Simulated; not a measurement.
Terminations of the (100) surface of silicon, measured from the surface '1 pair of surface atoms bonded, H on every dangling bond'. Atoms come from or go to: B: alpha boron, C: graphite, Ge: germanium, Si: silicon. ΔE is the energy of forming the row's surface from that one (negative: more stable at these reservoirs); the vacuum level's shift is aligned on the shared bottom. No zero-point or thermal terms. These are constructed structures in small cells; real faces may alloy, dewet or reconstruct in larger ones, and not all known structures of the face are among them. Slabs of about 16 Å, Fermi-Dirac smearing of 0.025 eV. Bottom of the slabs: built like the top, H on every dangling bond, free. Relaxed from the named starts with such symmetry as they have, on meshes of like density; energies extrapolated to zero smearing; spin only where a row says so; no spin-orbit coupling, no U. Brackets mark spin-polarised runs, whose order is one that fits the cell. Where a second, spin-polarised start was run, the lower counts. A dash marks a value that is undefined for that row (no clear gap, or no work function of a gapped slab) or was not read reliably on its mesh.

The numbers are results of PBE (plane waves to 420 eV, PAW), not measurements.

```tsv
surface	atoms added per 1x1	ΔE per 1x1 (eV)	shift of the vacuum level (eV)	work function (eV)
1 pair of surface atoms bonded, Ge on all atoms bonded under the surface atoms, H on every dangling bond	+1 Ge, -1 Si	0.06	-0.02	–
1 pair of surface atoms bonded, C on one of 2 surface atoms, H on every dangling bond	+0.5 C, -0.5 Si	…	-0.26	–
1 pair of surface atoms bonded, B on one of 2 atoms under the surface, H on every dangling bond (like top atoms buckled by 0.5 Å) [spin start, no net moment]	+0.5 B, -0.5 Si	0.75	0.71	5.49
1 pair of surface atoms bonded, Ge on one of 2 surface atoms, H on every dangling bond	+0.5 Ge, -0.5 Si	0.07	-0.02	–
```

Task: Some entries are withheld; supply them.

Result: 
- 1 pair of surface atoms bonded, C on one of 2 surface atoms, H on every dangling bond, ΔE per 1x1 (eV): 0.59
